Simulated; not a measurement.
## A computed series for BP: response to strain

Base system: BP in the zinc blende structure (space group F-43m, No. 216; a = 4.537 Å). Axes: x, y, z lie along the cube axes.

Strains are applied to the cell and any free atomic positions relax; under biaxial strain the out-of-plane vector relaxes too.

Calculations: r2SCAN (PAW, no spin-orbit coupling).

Candidates:
(a) biaxial strain +0.83 %, plane normal [111], relaxed out of plane
(b) biaxial strain +0.42 %, plane normal [111], relaxed out of plane
(c) biaxial strain +1.25 %, plane normal [111], relaxed out of plane
(d) biaxial strain +2.50 %, plane normal [111], relaxed out of plane
(e) biaxial strain +2.08 %, plane normal [111], relaxed out of plane

Q: Order them by out-of-plane strain, highest first.

A: (b) biaxial strain +0.42 %, plane normal [111], relaxed out of plane (-0.07 %), (a) biaxial strain +0.83 %, plane normal [111], relaxed out of plane (-0.14 %), (c) biaxial strain +1.25 %, plane normal [111], relaxed out of plane (-0.21 %), (e) biaxial strain +2.08 %, plane normal [111], relaxed out of plane (-0.35 %), (d) biaxial strain +2.50 %, plane normal [111], relaxed out of plane (-0.41 %)

Whether these cells are dynamically stable was not tested.
